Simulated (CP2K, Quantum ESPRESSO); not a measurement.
A CP2K input for a self-consistent single point of MoTe2 (P1, 6 atoms in the cell) (DFT PBEsol, GPW, DZVP-MOLOPT-SR-GTH basis, GTH-PBE potentials (GTH_POTENTIALS)):

```
&GLOBAL
  PROJECT run
  RUN_TYPE ENERGY_FORCE
  PRINT_LEVEL MEDIUM
&END GLOBAL
&FORCE_EVAL
  METHOD Quickstep
  STRESS_TENSOR ANALYTICAL
  &DFT
    BASIS_SET_FILE_NAME BASIS_MOLOPT
    POTENTIAL_FILE_NAME GTH_POTENTIALS
    &QS
      METHOD GPW
      EPS_DEFAULT 1E-10
    &END QS
    &MGRID
      CUTOFF 500
      REL_CUTOFF 60
      NGRIDS 5
    &END MGRID
    &SCF
      SCF_GUESS ATOMIC
      EPS_SCF 1E-7
      MAX_SCF 100
      ADDED_MOS 9
      &DIAGONALIZATION
        ALGORITHM STANDARD
      &END DIAGONALIZATION
      &MIXING
        METHOD BROYDEN_MIXING
        ALPHA 0.2
        NBUFFER 10
      &END MIXING
      &SMEAR ON
        METHOD FERMI_DIRAC
        ELECTRONIC_TEMPERATURE [K] 580.23
      &END SMEAR
    &END SCF
    &KPOINTS
      SCHEME MONKHORST-PACK 5 5 1
    &END KPOINTS
    &XC
      &XC_FUNCTIONAL
        &PBE
          PARAMETRIZATION PBESOL
        &END PBE
      &END XC_FUNCTIONAL
    &END XC
    &PRINT
      &MO
        EIGENVALUES T
        OCCUPATION_NUMBERS T
        NDIGITS 8
        FILENAME mo
        &EACH
          QS_SCF 0
        &END EACH
        ADD_LAST NUMERIC
      &END MO
      &MULLIKEN ON
      &END MULLIKEN
    &END PRINT
  &END DFT
  &SUBSYS
    &CELL
      A 3.52000000 0.00000000 0.00000000
      B -1.75999900 3.04840900 0.00000000
      C 0.00000000 0.00000000 13.96000000
      PERIODIC XYZ
    &END CELL
    &COORD
      Te      -0.05221854     2.02504591    12.24139836
      Te       1.75817521     1.00867281     5.30514900
      Te       1.78117665     1.00968184     1.68775004
      Te       0.02862180     2.07250963     8.68177984
      Mo      -0.03448301     2.04774131     3.49103304
      Mo       1.79872736     0.98157550    10.47288972
    &END COORD
    &KIND Te
      BASIS_SET DZVP-MOLOPT-SR-GTH-q6
      POTENTIAL GTH-PBE-q6
    &END KIND
    &KIND Mo
      BASIS_SET DZVP-MOLOPT-SR-GTH-q14
      POTENTIAL GTH-PBE-q14
    &END KIND
  &END SUBSYS
  &PRINT
    &FORCES ON
    &END FORCES
    &STRESS_TENSOR ON
    &END STRESS_TENSOR
  &END PRINT
&END FORCE_EVAL
```

**Question.** Give the Quantum ESPRESSO input for the same structure, mesh, smearing and functional.

**Answer.** This is the input that was run; spellings and numerical settings could be chosen otherwise.

```fortran
&CONTROL
 calculation = 'scf',
 prefix = 'mote2',
 outdir = './out',
 pseudo_dir = './',
 tprnfor = .true.,
 tstress = .true.,
/
&SYSTEM
 ibrav = 0,
 celldm(1) = 6.651835269,
 nat = 6,
 ntyp = 2,
 ecutwfc = 55,
 ecutrho = 330,
 occupations = 'smearing',
 smearing = 'fd',
 degauss = 0.0036749,
 input_dft = 'pbesol',
/
&ELECTRONS
 conv_thr = 1.0d-9,
/
ATOMIC_SPECIES
Te   127.6000  Te.pbe-n-kjpaw_psl.1.0.0.UPF
Mo    95.9500  Mo.pbe-spn-kjpaw_psl.1.0.0.UPF
ATOMIC_POSITIONS {crystal}
Te    0.317313000    0.664296000    0.876891000
Te    0.664924000    0.330885000    0.380025000
Te    0.671624000    0.331216000    0.120899000
Te    0.348064000    0.679866000    0.621904000
Mo    0.326074000    0.671741000    0.250074000
Mo    0.672000000    0.321996000    0.750207000
K_POINTS {automatic}
5 5 1  0 0 0
CELL_PARAMETERS {alat}
   0.500000052    -0.866025374     0.000000000
   0.500000052     0.866025374     0.000000000
   0.000000000     0.000000000     3.965909502
```

Basis settings and potentials, where a program has them, do not carry over. This input uses DFT, PBEsol, plane waves, PSlibrary PAW (PBE) pseudopotentials.

The starting cell has typed, rounded lattice constants, without a prior relaxation at this level. Its atoms were displaced at random from the sites of space group no. 194.
